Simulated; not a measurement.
Cell and atoms of amorphous Mo$_{20}$Si$_{10}$N$_{20}$:

```yaml
crystal:
  lattice:
    - [8.45250, 0.00000, 0.00000]
    - [0.00000, 8.45250, 0.00000]
    - [0.00000, 0.00000, 8.45250]
  atoms:
    - { symbol: Mo, position: [0.64560, 0.05777, 0.56126] }
    - { symbol: Mo, position: [0.12416, 0.86628, 0.46061] }
    - { symbol: Mo, position: [0.80655, 0.63864, 0.39953] }
    - { symbol: Mo, position: [0.94977, 0.12805, 0.60425] }
    - { symbol: Mo, position: [0.78446, 0.80853, 0.98374] }
    - { symbol: Mo, position: [0.67017, 0.47490, 0.13937] }
    - { symbol: Mo, position: [0.72322, 0.18721, 0.27746] }
    - { symbol: Mo, position: [0.36397, 0.10104, 0.36377] }
    - { symbol: Mo, position: [0.26823, 0.33040, 0.08719] }
    - { symbol: Mo, position: [0.54699, 0.60686, 0.60005] }
    - { symbol: Mo, position: [0.57327, 0.87989, 0.24030] }
    - { symbol: Mo, position: [0.17706, 0.91521, 0.77688] }
    - { symbol: Mo, position: [0.92791, 0.22709, 0.00086] }
    - { symbol: Mo, position: [0.52882, 0.94557, 0.84592] }
    - { symbol: Mo, position: [0.35166, 0.63697, 0.30410] }
    - { symbol: Mo, position: [0.51626, 0.31010, 0.82416] }
    - { symbol: Mo, position: [0.04259, 0.28239, 0.29697] }
    - { symbol: Mo, position: [0.85626, 0.80771, 0.67296] }
    - { symbol: Mo, position: [0.45196, 0.64119, 0.92218] }
    - { symbol: Mo, position: [0.77006, 0.51194, 0.81560] }
    - { symbol: Si, position: [0.12812, 0.35825, 0.78276] }
    - { symbol: Si, position: [0.85475, 0.93008, 0.36847] }
    - { symbol: Si, position: [0.02540, 0.59925, 0.06387] }
    - { symbol: Si, position: [0.35866, 0.12618, 0.66403] }
    - { symbol: Si, position: [0.50290, 0.14018, 0.07759] }
    - { symbol: Si, position: [0.72625, 0.36017, 0.55927] }
    - { symbol: Si, position: [0.17833, 0.92409, 0.09445] }
    - { symbol: Si, position: [0.11764, 0.56925, 0.53173] }
    - { symbol: Si, position: [0.40367, 0.86719, 0.56862] }
    - { symbol: Si, position: [0.43852, 0.34080, 0.50889] }
    - { symbol: N, position: [0.14926, 0.50608, 0.20577] }
    - { symbol: N, position: [0.81570, 0.39859, 0.35150] }
    - { symbol: N, position: [0.77314, 0.01303, 0.77274] }
    - { symbol: N, position: [0.64490, 0.71648, 0.79882] }
    - { symbol: N, position: [0.28096, 0.85943, 0.25778] }
    - { symbol: N, position: [0.58203, 0.65600, 0.34652] }
    - { symbol: N, position: [0.07478, 0.15500, 0.81249] }
    - { symbol: N, position: [0.08315, 0.72853, 0.66631] }
    - { symbol: N, position: [0.84331, 0.63992, 0.15213] }
    - { symbol: N, position: [0.32799, 0.87982, 0.95293] }
    - { symbol: N, position: [0.06659, 0.37726, 0.58965] }
    - { symbol: N, position: [0.44029, 0.50924, 0.12251] }
    - { symbol: N, position: [0.32616, 0.52144, 0.51430] }
    - { symbol: N, position: [0.04371, 0.80035, 0.00054] }
    - { symbol: N, position: [0.68508, 0.26003, 0.03423] }
    - { symbol: N, position: [0.79577, 0.97416, 0.17010] }
    - { symbol: N, position: [0.30621, 0.42581, 0.85837] }
    - { symbol: N, position: [0.12228, 0.12747, 0.11490] }
    - { symbol: N, position: [0.99226, 0.45988, 0.90777] }
    - { symbol: N, position: [0.12343, 0.10922, 0.43003] }
```

Level of theory: PBE, scalar-relativistic without spin-orbit coupling (plane waves to 420 eV, PAW). Neutral PBE cell, relaxed on one k-point at (1/4, 1/4, 1/4); sampling for pressure, energy and levels: a 2×2×2 Γ-centred mesh; Fermi-Dirac width 0.1 eV; no spin polarisation. The usual formal charges leave 100 electrons over, so the level spacing at the Fermi energy parts defect or band states and needn't be the band gap.

The cell was made by melting and quenching with the CHGNet potential and then relaxed with DFT. N atoms were pushed apart under 1.9 Å during the dynamics, to hinder bonds among them. The hot cell started wider than the set density and was brought back towards it in steps. It is the lowest in DFT energy of 2 quenches. It is a model cell: composition and starting density were chosen by hand, and all elements were melted together. No dispersion term was used. Its density started from a set value of 7.73 and ended at 6.82 g/cm³. The simulated quench (nominally 380 K/ps over its main leg) is rapid and tends to freeze in more defects than a deposited or slowly cooled glass has. A cell of this size samples the disorder only roughly. The volume was free in the relaxation, at fixed shape.

**Question.** Give the pressure, the energy against reference phases and the spacing of the highest filled and lowest empty levels.

**Answer.** 
The pressure on a 2×2×2 Γ-centred mesh is 1.6 kbar and the largest force and stress component on that mesh (the relaxation ran on one k-point at (1/4, 1/4, 1/4)) comes out as 0.26 eV/Å and 2.4 GPa. The energy relative to beta Si3N4 + MoN (P6_3mc) + bcc Mo (lowest mix at this level among the phases computed, not always the ambient ones) comes out as 0.509 eV/atom. The level spacing at the Fermi energy on a 2×2×2 Γ-centred mesh (PBE) is within the smearing (under twice its width).

Neighbours within Mo-Mo 3.04 Å, Mo-Si 2.74 Å, Mo-N 2.66 Å, Si-Si 2.60 Å, Si-N 2.10 Å, N-N 1.70 Å count as bonded. Two cations that share two anions don't count as bonded, nor two that share one unless they lie closer than Mo-Mo 2.95 Å, Mo-Si 2.66 Å, Si-Si 2.38 Å.
